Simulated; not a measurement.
Formation enthalpy of zinc-blende LiCl (model structure) at several levels of theory

No measured value is used here.

| level (code) | value (eV/atom) |
|---|---|
| LDA | -1.998 |
| PBE | -1.873 |
| PBEsol | -1.867 |
| r²SCAN | -2.065 |
| HSE06 | -1.963 |
| PBE0 | -1.971 |

HSE06, PBE0: hybrids on metals are sensitive to the k mesh and can open a false gap. Values are at the level's own equilibrium cell; PBE0 at the r²SCAN cell. The program's density-functional and Hartree–Fock values are scalar-relativistic unless marked +SOC, with PAW data made under PBE.

A model structure was made by putting elements into a prototype or built by hand; it is no filed structure, need not be a known phase, and can be a saddle point held by its symmetry.

The program is an electronic-structure code.
